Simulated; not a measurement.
# Worked sum: formation energy of C34F (F-43m) from the elements

We look at the formation energy of C34F (F-43m) from the elements. Reaction: 34 C (graphite) + 1/2 F2 (gas) → C34F (F-43m). The sign is products less reactants. The value is per atom of the solid.

C34F (F-43m), 35 atoms in the primitive cell; this is a structure built by hand that this text hasn't matched to a measured one. The primitive cell has an odd number of electrons, but no starting moments were set, so a magnetic state could lie lower. Conventional cell: a = b = c = 9.6064 Å, α = β = γ = 90.00°.

The program with PAW potentials; structures come from PBE+D3(BJ) relaxations, nuclei static, no net charge. The program runs with its PAW set soft_1. Other levels take these structures. The lattices are those relaxed with PBE+D3(BJ), so at other levels the solids can be strained, which adds to the spread. Larger cells are relaxed from a start prepared with the learned potential CHGNet, on a coarser mesh till forces fall under 0.03 eV/Å, which some starts already meet. The PBE runs included a D3(BJ) dispersion term, which is taken off here; the PBEsol runs had none. Space groups of crystals are read within 0.01 Å.

Total energies of the cells in eV, at zero smearing width. They compare only within one column; the weights balance every element.

```tsv
cell	atoms	weight	PBE	PBEsol
C34F (F-43m)	35	+2	-9330.11352	-9180.78570
C (graphite)	4	−17	-1003.71747	-986.75990
F2 (gas)	2	−1	-1611.20111	-1595.29681
```

PBE: 2 × (-9330.11352) − 17 × (-1003.71747) − (-1611.20111) = 14.171 eV; dividing by 70 atoms gives 0.20 eV/atom.

PBEsol: 2 × (-9180.78570) − 17 × (-986.75990) − (-1595.29681) = 8.644 eV; dividing by 70 atoms gives 0.12 eV/atom.

What follows from the PBE value: A formula unit of C34F has 35 atoms, so it forms with 0.2024 × 35 = 7.084 eV, or 683.5 kJ/mol at 96.485 kJ/mol per eV.
